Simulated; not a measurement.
Mo: strain tensor (xx, yy, zz, yz, xz, xy) = (+1.70, +0.11, +0.69, +1.10, +0.36, −1.46) %

The reference is Mo in the bcc (W type) structure (space group Im-3m, No. 229; a = 3.1612 Å; relaxed with 0.1 eV smearing). Axes: x, y, z lie along the cube axes.

Now apply this change: strain tensor (xx, yy, zz, yz, xz, xy) = (+1.70, +0.11, +0.69, +1.10, +0.36, −1.46) %, atoms relaxed at fixed cell.

Level of theory: plane-wave PAW DFT at the PBE level (unnamed code 420 eV), no spin-orbit coupling, earlier PAW set. Settings: 29×29×29 k-points, 0.1 eV Fermi–Dirac smearing.

```csv
quantity,base,changed,shift
volume per atom,15.79 Å³,16.19 Å³,+0.392 Å³
space group,Im-3m (No. 229),P-1 (No. 2),–
shortest interatomic distance,2.738 Å,2.707 Å,-0.0303 Å
energy relative to the base (free energy F),0 meV/atom,+16 meV/atom,+16 meV/atom
band gap,zero,zero,–
"stress (xx, yy, zz, yz, xz, xy; compression positive)",–,"(-8.2, -3.9, -5.4, -2.0, -0.8, 2.7) GPa",–
```

Whether these cells are dynamically stable was not tested. The final runs are not spin-polarised.
